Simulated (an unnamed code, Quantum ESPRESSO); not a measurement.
A Quantum ESPRESSO input for a self-consistent single point of Nb3B4 (Immm, 7 atoms in the cell) (DFT, PBEsol, plane waves, GBRV 1.5 ultrasoft (PBESOL) pseudopotentials):

```fortran
&control
  calculation = 'scf',
  prefix = 'pwscf',
  outdir = './tmp',
  pseudo_dir = './',
  tprnfor = .true.,
  tstress = .true.,
/
&system
  ibrav = 0,
  celldm(1) = 13.913340595,
  nat = 7,
  ntyp = 2,
  ecutwfc = 40,
  ecutrho = 320,
  occupations = 'smearing',
  smearing = 'fd',
  degauss = 0.0073499,
/
&electrons
  conv_thr = 1.0e-11,
  mixing_beta = 0.5,
/
ATOMIC_SPECIES
Nb    92.9064  nb_pbesol_v1.uspp.F.UPF
B     10.8100  b_pbesol_v1.4.uspp.F.UPF
ATOMIC_POSITIONS crystal
Nb    0.184760000    0.684760000    0.500000000
Nb    0.815240000    0.315240000    0.500000000
Nb    0.000000000    0.000000000    0.000000000
B     0.435570000    0.435570000    0.000000000
B     0.564430000    0.564430000    0.000000000
B     0.367660000    0.867660000    0.500000000
B     0.632340000    0.132340000    0.500000000
K_POINTS automatic
7 7 7  0 0 0
CELL_PARAMETERS alat
  -0.212089231     0.222946367     0.951479414
   0.212089231    -0.222946367     0.951479414
   0.212089231     0.222946367    -0.951479414
```

Question: Give the unnamed-code input for the same structure, mesh, smearing and functional.

Answer: One input that does it (others would too):

Unnamed-code input:
```yaml
crystal:
  lattice:
    - [-1.561533, 1.641470, 7.005384]
    - [1.561533, -1.641470, 7.005384]
    - [1.561533, 1.641470, -7.005384]
  atoms:
    - { symbol: Nb, position: [0.184760, 0.684760, 0.500000] }
    - { symbol: Nb, position: [0.815240, 0.315240, 0.500000] }
    - { symbol: Nb, position: [0.000000, 0.000000, 0.000000] }
    - { symbol: B, position: [0.435570, 0.435570, 0.000000] }
    - { symbol: B, position: [0.564430, 0.564430, 0.000000] }
    - { symbol: B, position: [0.367660, 0.867660, 0.500000] }
    - { symbol: B, position: [0.632340, 0.132340, 0.500000] }
basis:
  ecutwfc: 30.9 Ry
kpoints:
  mp_grid: { grid: [7, 7, 7] }
hamiltonian:
  xc: pbesol
  pseudopotentials: { paw: { folder: ./paw }, kind: paw }
scf:
  occupations: { method: fermi_dirac, width: 0.0073 Ry }
output:
  forces: true
  eigenvalues: true
  stress: true
```

Basis, cutoffs, solver keys and any potentials are the target program's own. This input uses DFT, PBEsol, plane waves, PAW files made with PBE. The width in Ry is rounded to four decimals.

The starting cell comes from a database of computed structures (which also holds hypothetical and non-ambient phases and stackings), without a prior relaxation at this level. Its lattice was rescaled by a random factor within 2.5 % of one. For this run, on top of that: lattice scaled by 0.98.
